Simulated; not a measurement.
System: Sr vacancy in rock-salt SrO (charge state -2). The step: one Sr atom jumps into the vacancy from a nearby Sr site; the atom moves 3.45 Å along (0.00, -0.47, -0.47) of the unit cell; the moving atom starts with neighbours 2 O at 2.54, 2 O at 2.59, 2 O at 2.68 Å and ends with 2 O at 2.53, 2 O at 2.59, 2 O at 2.68 Å. A PBE band (plane-wave PAW, the Γ point alone, 64 host sites, 22 SCF runs with any check of the saddle's order, static, no finite-size correction) gives a forward barrier of 1.65 eV. The saddle point's order was not checked, and it lies on a symmetry element of the cell, where a band can be held. The charge state is imposed; whether it is stable for some Fermi level was not computed. Forms of the defect that were not tried may lie lower.

Single points at the band's start and saddle point can refine it. Rough cost of one point, in units of the band's mean SCF on the same machine:

```csv
Level,Cost of one point
"PBE, a 2×2×2 k-point mesh shifted by half a step",about 4
"r2SCAN at 500 eV, the Γ point alone",under 2
```

Problem. Which of these move the barrier by more than 0.1 eV, and how far does each move it?

Solution. PBE, a 2×2×2 k-point mesh shifted by half a step: +0.16 eV; r2SCAN at 500 eV, the Γ point alone: +0.08 eV. Each functional is compared with PBE at the same k-points.

The program is a code for electronic structure.
